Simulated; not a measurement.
Subject: the energy of the reaction as written. Reaction: 2 cell B → cell A. A negative value means that the right-hand side lies lower.

Cell A: a sheet of composition Al4O6 laid out as a (0001) plane of Al2O3 (corundum, R-3c), 10 atoms, hexagonal cell of 4.81 Å (20.0 Å²), symmetry P-31m, 2.8 Å thick under 17 Å of vacuum, in-plane vectors held at the crystal's; planes from bottom to top: AlO3 | Al2 | AlO3; the outermost Al on each face is bound to 3 O at 1.71 Å; a model cell; spin state with PBE: run without spin, k-point mesh 7×7×1.
```xyz
10
Lattice="4.8080 0.0000 0.0000 -2.4040 4.1639 0.0000 0.0000 0.0000 19.8777" Properties=species:S:1:pos:R:3 pbc="T T T"
Al     0.0000     0.0000     9.9389
Al     2.4040     1.3880    11.3296
Al     2.4040     1.3880     8.5481
Al     0.0000     2.7759     9.9388
O      1.5618    -0.0708     8.8550
O     -0.7195     1.3879     8.8550
O      1.5618     2.8468     8.8550
O     -1.5618     2.8467    11.0226
O      0.7195     1.3880    11.0226
O      0.8422     4.0930    11.0226
```

Cell B: a sheet of composition Al2O3, 5 atoms, hexagonal cell of 5.84 Å (29.5 Å²), symmetry P6/mmm, 0.0 Å thick under 16 Å of vacuum, in-plane vectors relaxed; planes from bottom to top: Al2O3, all atoms in one plane; a model cell; spin state with PBE: run without spin, k-point mesh 12×12×1.
```
CELL_PARAMETERS angstrom
      5.83744     0.00000     0.00000
     -2.91872     5.05538     0.00000
      0.00000     0.00000    16.30000
ATOMIC_POSITIONS crystal
  Al 0.33333 0.66667 0.50185
  Al 0.66667 0.33333 0.50185
  O  0.50000 0.50000 0.50184
  O  0.50000 0.00000 0.50184
  O  0.00000 0.50000 0.50184
```

All numbers come from an electronic-structure code, plane waves with PAW, its PAW set soft_1, cutoff 420 eV, 500 eV for r2SCAN. The structures are at rest with PBE, within the held lattices; other levels are single points on them. HSE06 runs on coarser k-point meshes, mended by the PBE difference between the two meshes. Neutral cells; Fermi-Dirac smearing of at most 0.05 eV in the solids, energies taken to zero width. The lattices are those relaxed with PBE or held as stated, so at other levels the solids can be strained, which adds to the spread. A dispersion term (D3(BJ), or D4 for r2SCAN) was computed beside these levels and is taken off wherever the name lacks it. Static lattices, no vibrational contributions. Cells are local rest points, mostly with their start's symmetry. Values are for these cell sizes. The cells' k-point meshes differ in density, so the last digit is unsettled. Cell A has symmetry P-31m and got no random move, so less symmetric positions, which may lie lower, weren't tried. Cell B has symmetry P6/mmm and got no random move, so less symmetric positions, which may lie lower, weren't tried.

**Question.** Estimate the value that r2SCAN returns for this input.

**Answer.** -2.56 eV, for 2 cell B → cell A.

**Question.** List the value at the remaining levels and say how far they part.

**Answer.** 
```
Level  value (eV)  less r2SCAN
-----  ----------  -----------
PBE         -1.69         0.87
HSE06       -2.00         0.56
```

The levels span 0.87 eV, from r2SCAN (-2.56) to PBE (-1.69).
